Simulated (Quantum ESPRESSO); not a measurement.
A self-consistent single point of TiPbO3 (P4mm, 5 atoms in the cell) with Quantum ESPRESSO

Method of the run: revPBE, SSSP 1.1.2 efficiency (PBE) pseudopotentials (plane waves; Quantum ESPRESSO).

Input:

```fortran
&CONTROL
    calculation = 'scf'
    prefix = 'pwscf'
    outdir = './tmp'
    pseudo_dir = './'
    verbosity = 'high'
    tprnfor = .true.
    tstress = .true.
/
&SYSTEM
    ibrav = 0
    nat = 5
    ntyp = 3
    ecutwfc = 55
    ecutrho = 440
    occupations = 'smearing'
    smearing = 'gaussian'
    degauss = 0.0036749
    input_dft = 'revpbe'
/
&ELECTRONS
    conv_thr = 1.0d-9
    mixing_beta = 0.7
/
ATOMIC_SPECIES
Ti    47.8670  ti_pbe_v1.4.uspp.F.UPF
Pb   207.2000  Pb.pbe-dn-kjpaw_psl.0.2.2.UPF
O     15.9990  O.pbe-n-kjpaw_psl.0.1.UPF
ATOMIC_POSITIONS {angstrom}
Ti    1.98419600    1.98419600    2.55374539
Pb    0.00000000    0.00000000    0.54182313
O     0.00000000    1.98419600    2.16641572
O     1.98419600    0.00000000    2.16641572
O     1.98419600    1.98419600    4.36553636
K_POINTS {automatic}
7 7 6  0 0 0
CELL_PARAMETERS {bohr}
   7.49917404     0.00000000     0.00000000
   0.00000000     7.49917404     0.00000000
   0.00000000     0.00000000     8.28462925
```

Log, with long lists cut:

```
     file Pb.pbe-dn-kjpaw_psl.0.2.2.UPF: wavefunction(s)  6S renormalized
     file O.pbe-n-kjpaw_psl.0.1.UPF: wavefunction(s)  2P renormalized

     Message from routine setup:
     using ibrav=0 with symmetry is DISCOURAGED, use correct ibrav instead
     G-vector sticks info
     --------------------
     sticks:   dense  smooth     PW     G-vecs:    dense   smooth      PW
     Sum        1969     981    293                72615    25683    4097

     bravais-lattice index     =            0
     lattice parameter (alat)  =       7.4992  a.u.
     unit-cell volume          =     465.9078 (a.u.)^3
     number of atoms/cell      =            5
     number of atomic types    =            3
     number of electrons       =        44.00
     number of Kohn-Sham states=           26
     kinetic-energy cutoff     =      55.0000  Ry
     charge density cutoff     =     440.0000  Ry
     scf convergence threshold =      1.0E-09
     mixing beta               =       0.7000
     number of iterations used =            8  plain     mixing
     Exchange-correlation= REVPBE
                           (   1   4   4   4   0   0   0)

     crystal axes: (cart. coord. in units of alat)
               a(1) = (   1.000000   0.000000   0.000000 )
               a(2) = (   0.000000   1.000000   0.000000 )
               a(3) = (   0.000000   0.000000   1.104739 )

     reciprocal axes: (cart. coord. in units 2 pi/alat)
               b(1) = (  1.000000  0.000000  0.000000 )
               b(2) = (  0.000000  1.000000  0.000000 )
               b(3) = (  0.000000  0.000000  0.905191 )

     ./ti_pbe_v1.4.uspp.F.UPF
     Pseudo is Ultrasoft + core correction, Zval = 12.0
     Using radial grid of  851 points,  6 beta functions with:
     Q(r) pseudized with  6 coefficients,  rinner =    1.000   1.000   1.000
                                                       1.000   1.000

     ./Pb.pbe-dn-kjpaw_psl.0.2.2.UPF
   [... lines left out ...]
         5        O      tau(   5) = (   0.5000000   0.5000000   1.1000769  )

   Crystallographic axes

     site n.     atom                  positions (cryst. coord.)
         1        Ti     tau(   1) = (  0.5000000  0.5000000  0.5825100  )
         2        Pb     tau(   2) = (  0.0000000  0.0000000  0.1235900  )
         3        O      tau(   3) = (  0.0000000  0.5000000  0.4941600  )
         4        O      tau(   4) = (  0.5000000  0.0000000  0.4941600  )
         5        O      tau(   5) = (  0.5000000  0.5000000  0.9957800  )

     number of k points=    40  Gaussian smearing, width (Ry)=  0.0037
                       cart. coord. in units 2pi/alat
        k(    1) = (   0.0000000   0.0000000   0.0000000), wk =   0.0068027
        k(    2) = (   0.0000000   0.0000000   0.1508652), wk =   0.0136054
        k(    3) = (   0.0000000   0.0000000   0.3017304), wk =   0.0136054
   [... 37 lines left out ...]

     Dense  grid:    72615 G-vectors     FFT dimensions: (  54,  54,  60)

     Smooth grid:    25683 G-vectors     FFT dimensions: (  36,  36,  40)

     Initial potential from superposition of free atoms

     starting charge      42.9976, renormalised to      44.0000

     negative rho (up, down):  1.301E-03 0.000E+00
     Self-consistent Calculation

     iteration #  1     ecut=    55.00 Ry     beta= 0.70
     Davidson diagonalization with overlap

---- Real-time Memory Report at c_bands before calling an iterative solver
           284 MiB given to the printing process from OS
           102 MiB allocation reported by mallinfo(arena+hblkhd)
------------------
     ethr =  1.00E-02,  avg # of iterations =  2.0

     negative rho (up, down):  1.577E-03 0.000E+00

     total energy              =   -1115.79877172 Ry
     estimated scf accuracy    <       1.06204910 Ry

     iteration #  2     ecut=    55.00 Ry     beta= 0.70
     Davidson diagonalization with overlap

---- Real-time Memory Report at c_bands before calling an iterative solver
           350 MiB given to the printing process from OS
           133 MiB allocation reported by mallinfo(arena+hblkhd)
------------------
     ethr =  2.41E-03,  avg # of iterations =  4.7

     negative rho (up, down):  5.001E-04 0.000E+00

     total energy              =   -1114.85425111 Ry
   [... lines left out ...]
     estimated scf accuracy    <       0.56983662 Ry

   [... 8 blocks of this kind left out ...]

     iteration # 12     ecut=    55.00 Ry     beta= 0.70
     Davidson diagonalization with overlap

---- Real-time Memory Report at c_bands before calling an iterative solver
           358 MiB given to the printing process from OS
           139 MiB allocation reported by mallinfo(arena+hblkhd)
------------------
     ethr =  4.12E-11,  avg # of iterations =  8.7

     negative rho (up, down):  1.118E-03 0.000E+00

     total energy              =   -1116.33268358 Ry
     estimated scf accuracy    <          6.3E-09 Ry

     iteration # 13     ecut=    55.00 Ry     beta= 0.70
     Davidson diagonalization with overlap

---- Real-time Memory Report at c_bands before calling an iterative solver
           358 MiB given to the printing process from OS
           139 MiB allocation reported by mallinfo(arena+hblkhd)
------------------
     ethr =  1.43E-11,  avg # of iterations =  2.6

     negative rho (up, down):  1.118E-03 0.000E+00
     End of self-consistent calculation

          k = 0.0000 0.0000 0.0000 (  3195 PWs)   bands (ev):

   -47.7209 -24.0112 -23.9124 -23.9124  -8.4435  -7.5856  -7.3766  -6.3778
    -6.3778  -6.3469  -6.2886  -6.1616   3.0199   5.6813   5.6813   6.1370
     7.1222   7.1222   7.4216   7.5638   8.1065   8.1065  11.0229  12.1914
    12.1914  13.1436

     occupation numbers
     1.0000   1.0000   1.0000   1.0000   1.0000   1.0000   1.0000   1.0000
     1.0000   1.0000   1.0000   1.0000   1.0000   1.0000   1.0000   1.0000
     1.0000   1.0000   1.0000   1.0000   1.0000   1.0000   0.0000   0.0000
     0.0000   0.0000

          k = 0.0000 0.0000 0.1509 (  3199 PWs)   bands (ev):

   -47.7209 -24.0150 -23.9122 -23.9122  -8.3858  -7.5715  -7.3733  -6.3808
    -6.3808  -6.3467  -6.2895  -6.1783   2.7573   5.6787   5.6787   6.2848
     7.1008   7.1008   7.4097   7.5346   8.1247   8.1247  11.0233  12.3150
    12.3150  13.1475

     occupation numbers
     1.0000   1.0000   1.0000   1.0000   1.0000   1.0000   1.0000   1.0000
     1.0000   1.0000   1.0000   1.0000   1.0000   1.0000   1.0000   1.0000
     1.0000   1.0000   1.0000   1.0000   1.0000   1.0000   0.0000   0.0000
     0.0000   0.0000

   [... 38 blocks of this kind left out ...]

     the Fermi energy is     9.4672 ev

!    total energy              =   -1116.33268358 Ry
     estimated scf accuracy    <          4.4E-10 Ry
     smearing contrib. (-TS)   =      -0.00000000 Ry
     internal energy E=F+TS    =   -1116.33268358 Ry

     The total energy is F=E-TS. E is the sum of the following terms:
     one-electron contribution =     -96.35661604 Ry
     hartree contribution      =      77.36116178 Ry
     xc contribution           =     -84.75794340 Ry
     ewald contribution        =    -254.59505548 Ry
     one-center paw contrib.   =    -757.98423044 Ry
      -> PAW hartree energy AE =     176.58150568 Ry
      -> PAW hartree energy PS =    -175.96724781 Ry
      -> PAW xc energy AE      =    -823.63285485 Ry
      -> PAW xc energy PS      =      65.03436655 Ry
      -> total E_H with PAW    =      77.97541964 Ry
      -> total E_XC with PAW   =    -843.35643170 Ry

     convergence has been achieved in  13 iterations

     negative rho (up, down):  1.118E-03 0.000E+00

     Forces acting on atoms (cartesian axes, Ry/au):

     atom    1 type  1   force =     0.00000000    0.00000000    0.02754150
     atom    2 type  2   force =     0.00000000    0.00000000    0.00884315
     atom    3 type  3   force =     0.00000000    0.00000000    0.00335975
     atom    4 type  3   force =     0.00000000    0.00000000    0.00335975
     atom    5 type  3   force =     0.00000000    0.00000000   -0.04310415

     Total force =     0.052128     Total SCF correction =     0.000022

     negative rho (up, down):  1.118E-03 0.000E+00
          total   stress  (Ry/bohr**3)                   (kbar)     P=      -40.11
  -0.00026415   0.00000000   0.00000000          -38.86        0.00        0.00
   0.00000000  -0.00026415   0.00000000            0.00      -38.86        0.00
   0.00000000   0.00000000  -0.00028967            0.00        0.00      -42.61

   JOB DONE.
```

The run converged in 13 iterations.

The starting cell comes from a database of computed structures (which also holds hypothetical and non-ambient phases and stackings), without a prior relaxation at this level. Its lattice was rescaled by a random factor within 2.5 % of one. With a pressure of about -4 GPa the cell is away from its equilibrium volume at this level. Forces in this geometry exceed 1 eV/Å.

Cost on one core of a shared machine: roughly 60 s.
